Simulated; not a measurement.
The parent structure is BAs in the zinc blende structure (space group F-43m, No. 216; a = 4.8094 Å).

Computed with PBE (PAW, spin-orbit coupling left out), earlier PAW set.

For the base:

- Hole mass: 0.21, 0.24, 0.24 mₑ (at Γ)
- Band gap: 1.21 eV
- Lattice parameter a: 480.9 pm

Modification: cell and atoms relaxed at a pressure of 7.5 GPa.

What does the calculation give for the hole mass after the change?

The hole mass (degenerate bands, along [100]) goes from 0.21, 0.24, 0.24 mₑ (at Γ) to 0.23, 0.23, 0.24 mₑ (at Γ).

Estimate the effect on the band gap.

The band gap decreases by 0.05 eV, from 1.21 eV to 1.16 eV.

Estimate the effect on the lattice parameter a.

The lattice parameter a falls by 8.17 pm to 472.8 pm.

Load acts through the strain it causes; cell and atoms are relaxed under it. Effective masses come from finite differences of ±0.01 Å⁻¹. Stability against distortions was not tested. No other phases were tried under pressure.
